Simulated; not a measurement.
# C vacancy + 1 H in diamond

Calculation: PBE, PAW (plane waves to 420 eV). A 2×2×2 supercell of 64 sites was used; the energies come from a 2×2×2 shifted sampling of its zone. Sites at the start: the C site; 1 H on the vacancy's neighbours. Energies of charged states are corrected for periodic images (point charge plus alignment at distant sites). Dielectric constants: PBE linear response of the host. Host gap at this level: 4.13 eV. Finite-size and sampling errors can reach tenths of an eV here. The semilocal functional narrows the gap, so deep levels can fall outside it. Spin–orbit coupling is left out. Each state is the lowest found from its start.

Formation energies E_f are given with the Fermi level at the valence-band maximum. Chemical conditions: impurity bounded by its compound with the host (Δμ(C) = 0.14 eV, Δμ(H) = -0.35 eV, bounded by CH4 molecule; only phases computed here count, gases as isolated molecules at 0 K). Reference phases: C: graphite, H: H2 molecule in a box.

```csv
charge,moment (μB),point group,largest move off a lattice site (Å),image correction with alignment (eV),"E_f, impurity bounded by its compound with the host (eV)"
+1,not spin-polarised,C3v,0.16,0.03,5.41
0,1.0,Cs,0.15,0.00,5.91
−1†,not spin-polarised,–,0.12,0.69,–
−2†,1.0,–,0.11,2.14,–
```

† Not settled in this cell, so no level is given: charge −1: a level filled in part, no spin-polarised start tried; charge −2: a level filled in part.

Point groups are those of the whole cell at tolerances of 0.03 and 0.1 Å ("near" where only the looser one holds); none is given for unsettled states.

Transition levels above the valence-band maximum: ε(+1/0) = 0.50 eV. With a charge missing or unsettled, these needn't be thermodynamic levels.
